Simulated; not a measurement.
A run: Ir with a change (tensor shear ε_xy = +2.00 %); PBE (PAW; 420 eV plane waves; no SOC).

Input:

Input:
```yaml
crystal:
  lattice:
    - [0.0387157059, 1.9357852934, 1.9357852934]
    - [1.9357852934, 0.0387157059, 1.9357852934]
    - [1.9745009993, 1.9745009993, 0]
  atoms:
    - { symbol: Ir, position: [0, 0, 0] }
basis: { ecutwfc: 420, ecutrho_ratio: 4, xc_grid: 2, fft_grid_basis: typed }
kpoints: { mp_grid: { grid: [29, 29, 29] } }
hamiltonian:
  xc: pbe
  dispersion: none
  pseudopotentials: { kind: paw }
scf: { occupations: { method: fermi_dirac, width: 0.1 }, convergence: { dr2_threshold: 0.0000000001 } }
relax: { f_tol: 0.005, max_steps: 50 }
output: { forces: true, stress: true }
checkpoint: { write: state.ck, write_every: 1000 }
```

Output (explanatory and most iteration lines left out):

```
Relaxation: its limit of steps is 50 (relax.max_steps)
Pseudopotential: Ir, paw, valence charge 17
Crystal: 1 atoms, lattice volume = 14.502 Å³
Basis set: ecut = 420 eV, 291 PW (Γ), exchange–correlation on 40×40×40 points (8 copies of the dense FFT grid, shifted against one another)
Bands: 13, of which v1, the nominal top of the filled ones, is band 9 counted from 1 (8 counted from 0)
Symmetry: 8 space group operations
Space group: Immm (ITA 71), of the structure as read, at distance tolerance 2.4e-5 Å
k-points: 3375 of 24389
Functional: x = pbe(κ = 0.804, μ = 0.2195149727645171), c = pbe(β = 0.06672455060314922)
SCF iter   1: F=—  HF=-11935.305814 eV  |F-HF|=—  |Δ(HF+E_count)|=         —  Δρ=4.04e-3  dr2=3.15e-4  ethr=1.77e-3  ⟨swp⟩=5.0  Hψ=220404  notcnv=0
SCF iter   2: F=—  HF=-11935.306431 eV  |F-HF|=—  |Δ(HF+E_count)|=   6.17e-4  Δρ=2.27e-3  dr2=1.07e-4  ethr=1.85e-6  ⟨swp⟩=2.2  Hψ=89933  notcnv=0
SCF 1 converged in 8 iterations: F = -11935.306789 eV  dr2 = 8.52e-12
relax step   1: F+E_penalty+E_count = -11935.30678863 eV  Δ(F+E_penalty+E_count) = +0.000e0 eV  max|allowed force component| = 0.000e0 eV/Å  Δτ_max = 0.0000 Å  (8 SCF iters, accepted)
SCF converged after 8 iterations
Free energy (F): -11935.306789 eV
Internal energy: -11935.275318 eV  (E = F + TS)
E sigma→0 (E₀):  -11935.291053 eV
Entropy (-TS):   -0.031471 eV (-31.471 meV/atom)
Fermi energy:    25.010603 eV
--- Forces (eV/Å), atoms counted from 1 ---
  atom   1  Ir     0.00000000    -0.00000000    -0.00000000
--- Stress (GPa, compression-positive) ---
        1.158751     -10.241682      -0.000000
      -10.241682       1.158751       0.000000
       -0.000000       0.000000      -0.033164
  P = ⅓ Tr σ = 0.7614 GPa (7.614 kbar)
--- Relaxed structure (1 steps of the walk, 1 accepted, 0 SCFs on fresh bases) ---
  atoms:
    - { symbol: Ir, position: [0.0, 0.0, 0.0] }
```

The cells carry an imposed strain or load. Stability against distortions was not tested. All final runs are without spin polarisation. The cell was made from Ir in the fcc (Cu type) structure (space group Fm-3m, No. 225) by this change: tensor shear ε_xy = +2.00 %.
